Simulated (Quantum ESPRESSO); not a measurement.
## Convergence test for La₂MgSi₂ (P4/mbm, 10 atoms in the cell)

```xyz
10
Lattice="7.5349 0.0000 0.0000 0.0000 7.5349 0.0000 0.0000 0.0000 4.4902" Properties=species:S:1:pos:R:3 pbc="T T T"
La     5.1261     1.3586     2.2451
La     2.4088     6.1763     2.2451
La     6.1763     5.1261     2.2451
La     1.3586     2.4088     2.2451
Mg     0.0000     0.0000     0.0000
Mg     3.7674     3.7674     0.0000
Si     0.8483     4.6157     0.0000
Si     6.6866     2.9192     0.0000
Si     2.9192     0.8483     0.0000
Si     4.6157     6.6866     0.0000
```

Computed with LDA (PZ), GBRV 1.5 ultrasoft (LDA) pseudopotentials (plane waves; Quantum ESPRESSO).

The starting cell comes from a database of computed structures (which also holds hypothetical and non-ambient phases and stackings), without a prior relaxation at this level. In the base run, with a pressure of about -4 GPa the cell is away from its equilibrium volume at this level. Without a gap this mesh is coarse (it stands for a supercell whose shortest vector is 18 Å).

Held fixed: ecutwfc = 40 Ry; occupations = smearing; smearing = cold; degauss = 0.0073499 Ry; potentials = {La: la_lda_v1.uspp.F.UPF, Mg: mg_lda_v1.4.uspp.F.UPF, Si: si_lda_v1.uspp.F.UPF}; K_POINTS = automatic 3 3 4 0 0 0; conv_thr = 1e-09 Ry; mixing_beta = 0.7.

ΔF is the free energy per atom less that of the last row (320 Ry).

```
ecutrho  ΔF (meV/atom)  pressure (GPa)  largest force (eV/Å)
-------  -------------  --------------  --------------------
80 Ry            -1.21           -3.87                 0.081
120 Ry            0.24           -3.95                 0.079
160 Ry            0.02           -3.95                 0.080
200 Ry            0.01           -3.95                 0.080
240 Ry           -0.03           -3.95                 0.080
320 Ry            0.00           -3.95                 0.080
```

Energy within 0.5 meV/atom of the last row: from ecutrho = 120 Ry on; the one before it is off by 1.2 meV/atom.

Pressure within 0.05 GPa of the last row: from ecutrho = 120 Ry on; the one before it is off by 0.078 GPa. The value it settles on is -3.95 GPa at this level of theory and with the other settings as held.
